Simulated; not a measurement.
Take NiPt (space group P4/mmm, No. 123; a = 2.681 Å, c = 3.571 Å; ferromagnetic; a cell from a computed database, its experimental status unchecked; relaxed with 0.1 eV smearing) as the base. Axes: x, y, z lie along a, b, c of the conventional cell.

The values are results of Kohn–Sham DFT with the PBEsol functional, run with PAW and 420 eV plane waves, without spin-orbit coupling, not measurements.

For the base:

```
Item                             Value
-----------------------------  -------
Shortest interatomic distance  2.604 Å
```

Now apply this change: a pure shear with ε_yz = ε_zy = 0.0164, atoms relaxed at fixed cell.

Question: How does this affect the shortest interatomic distance?

Answer: The shortest interatomic distance decreases by 0.030 Å (2.604 Å → 2.574 Å).

Question: What happens to the stress?

Answer: The stress (xx, yy, zz, yz, xz, xy; compression positive) amounts to (0.2, 0.2, 0.4, -4.4, 0.0, 0.0) GPa.

Other magnetic orders, which the real material may have, were not ruled out. The cells carry an imposed strain or load. Stability against distortions was not tested.
